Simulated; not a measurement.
A bare Ru wire along [0001], 13 atoms a period, relaxed period 4.212 Å, atoms relaxed at each strain.

| strain | energy (meV a period) | axial force (nN) |
|---|---|---|
| -0.015 | +25.3 | -1.34 |
| +0.015 | +25.0 | +1.26 |

Computed with PBE (plane waves to 420 eV, PAW). Mesh 1×1×14. No spin polarisation, so a magnetic state wasn't tested. It repeats along c; a and b span vacuum. An idealised model, cut from the bulk lattice. Only distortions within the start's symmetry and period were free. Buckling under compression is shut out by symmetry and the short period. Energies are free energies at a Fermi–Dirac width of 0.05 eV, from the unstrained cell.

Largest distance between nuclei across the axis 5.4 Å.

Problem. Work out the axial stiffness dF/dε in two ways, and what it means for a modulus.

Solution. From the forces: (+1.26 − (-1.34))/0.030 = 86.7 nN. From the energies: (E₊ + E₋)/(ε² c) = 0.0503 eV/(0.015² × 4.212 Å) = 53.08 eV/Å = 85.0 nN. The two agree to within 2 %. A modulus needs an area, which is a convention at this size: a disc as wide as the nuclei (5.4 Å) gives 379 GPa, one 2.5 Å wider 177 GPa.
